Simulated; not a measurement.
Start from WSe2 (space group P6_3/mmc, No. 194; a = 3.279 Å, c = 12.786 Å; layered, stacked along the Cartesian z axis). Axes: x lies along a and z along c of the hexagonal cell.

Calculations: PBE-D3(BJ), spin-orbit coupling left out.

For the base:

- Band gap = 0.87 eV

Modification: a pure shear with ε_xz = ε_zx = 0.0067, atoms relaxed at fixed cell.

**Question.** Predict the new stress, energy relative to the base, band gap and largest internal atomic displacement.

**Answer.** The stress (xx, yy, zz, yz, xz, xy; compression positive) comes out as (0.01, 0.01, 0.03, 0.00, -0.32, 0.00) GPa; the energy hardly moves; the band gap increases by 0.02 eV to 0.89 eV; the largest internal atomic displacement comes out as 0.021 Å.

With W present, leaving out spin-orbit coupling can change the band edges. The cells carry an imposed strain or load. Whether these cells are dynamically stable was not tested.
